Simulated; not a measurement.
Start from Li$_{2}$S in the anti-fluorite structure (space group Fm-3m, No. 225; a = 5.7057 Å). Axes: x, y, z lie along the cube axes.

Computed with PBE (PAW; 420 eV plane waves; spin-orbit coupling left out).

The change: an isotropic linear strain of +0.50 %; the atoms relax in the strained cell.

Problem. Predict the stress tensor and what it implies for the stiffness.

Solution. Stress of the strained cell less that of the base (GPa, compression positive):
```
  -0.59    0.00    0.00
   0.00   -0.59    0.00
   0.00    0.00   -0.59
```

Then B = −ΔP/(ΔV/V₀) with ΔV/V₀ = 0.0151 gives secant stiffness values (nonlinear terms included at this strain): B ≈ 39 GPa.

Stability against distortions was not tested.
